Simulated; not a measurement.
Worked example: self-consistent single point of Fe3Ge (Fm-3m, 4 atoms in the cell) in the unnamed code.

Computed with LDA (PW92), PAW files made with PBE (plane waves; the unnamed code).

```yaml
crystal:
  lattice:
    - [0.00000, 2.81347, 2.81347]
    - [2.81347, 0.00000, 2.81347]
    - [2.81347, 2.81347, 0.00000]
  atoms:
    - { symbol: Fe, position: [0.50000, 0.50000, 0.50000], spin: 4.0 }
    - { symbol: Fe, position: [0.25000, 0.25000, 0.25000], spin: 4.0 }
    - { symbol: Fe, position: [0.75000, 0.75000, 0.75000], spin: 4.0 }
    - { symbol: Ge, position: [0.00000, 0.00000, 0.00000] }
```
(The spins are starting values, not results.)

Reference input (self-consistent single point, DFT, PBEsol, plane waves, PAW files made with PBE): kpoints.mp_grid.grid = 9 9 9; hamiltonian.xc = pbesol; hamiltonian.pseudopotentials = {kind: paw} (an earlier, softer set of the program's PAW files); magnetization.spin_polarized = true; scf.occupations.method = fermi_dirac; scf.occupations.width = 0.136 eV. This run's input differs from it in these lines:

Unnamed-code input:
```diff
@@ -13,3 +13,3 @@
 hamiltonian:
-  xc: pbesol
+  xc: lda
   pseudopotentials: { paw: { folder: ./paw }, kind: paw }
```

Output (repeated stretches shortened):

```
SCF iter   1: F=—  HF=-17476.814582 eV  |F-HF|=—  |Δ(HF+E_count)|=         —  Δρ=2.49e-1 (↑2.49e-1 ↓1.55e-1)  dr2=3.82e0  dr2_m=1.63e1  M=5.263 μB ∫|m|=5.411 μB  β_m=0.30  ethr=3.10e-3  ⟨swp⟩=6.8  Hψ=11241  notcnv=0  defer=3
Mixer restart at iter 1: flushing history
all-band conjugate gradients solve this SCF's bands
preconditioner: auto → Kerker (q_TF=auto, 2.883 Å⁻¹)
   [... lines left out ...]
SCF iter  14: F=—  HF=-17476.355209 eV  |F-HF|=—  |Δ(HF+E_count)|=   8.30e-9  Δρ=2.31e-6 (↑9.12e-7 ↓2.31e-6)  dr2=1.36e-9  dr2_m=8.79e-10  M=4.704 μB ∫|m|=4.915 μB  β_m=0.94  ethr=1.83e-10  ⟨swp⟩=2.1  Hψ=3923  notcnv=0  defer=228
SCF iter  15: F=-17476.355209 eV  HF=-17476.355209 eV  |F-HF|=1.86e-9  |Δ(HF+E_count)|=   1.35e-9  Δρ=1.39e-6 (↑1.03e-6 ↓1.39e-6)  dr2=2.01e-9  dr2_m=1.64e-10  M=4.704 μB ∫|m|=4.915 μB  ethr=2.19e-12  ⟨swp⟩=6.2  Hψ=12296  notcnv=0
SCF 1 converged in 15 iterations: F = -17476.355209 eV  dr2 = 2.01e-9
Magnetization: 4.7042 μB (33.3521 up, 28.6479 down)
Absolute magnetization: 4.9159 μB (∫|ρ↑−ρ↓|, with the PAW one-centre terms)
Spin contamination: 0.0586 ħ² per cell (⟨S²⟩ above its minimum at these occupations)
Per-site moments (μB) at R_I (Å): [(2.4284870938095695, 1.0050720177449373), (1.1568392896997695, 1.0050720177449375), (1.156839289699769, 1.0050720177449373), (-0.02632026780732916, 1.0050720177449375)]
Free energy (F): -17476.355209 eV
Internal energy: -17476.122812 eV  (E = F + TS)
E sigma→0 (E₀):  -17476.239010 eV
Entropy (-TS):   -0.232397 eV (-58.099 meV/atom)
Fermi energy:    19.136127 eV
--- Forces (eV/Å), atoms counted from 1 ---
  atom   1  Fe     0.00000000    -0.00000000    -0.00000000
   [... zero for the other atoms too ...]
--- Stress (GPa, compression-positive) ---
       -7.585119      -0.000000       0.000000
        0.000000      -7.585119       0.000000
       -0.000000       0.000000      -7.585119
  P = ⅓ Tr σ = -7.5851 GPa (-75.851 kbar)
  The stress holds the Pulay correction. Without it, at fixed plane waves, as pw.x and ABINIT print it: P = -7.7206 GPa
```

The run converged in 15 iterations. Against the reference run the pressure goes from 0.66 to -7.59 GPa and the size of the net moment goes from 1.25 to 1.18 μB/atom.

The starting cell comes from a database of computed structures (which also holds hypothetical and non-ambient phases and stackings), without a prior relaxation at this level. Its lattice was rescaled by a random factor within 2.5 % of one. The magnetic order is the one reached from the typed start; others were not searched systematically. With a pressure of about -8 GPa the cell is away from its equilibrium volume at this level. The unnamed code's pressure includes its estimate of the finite-basis (Pulay) stress.
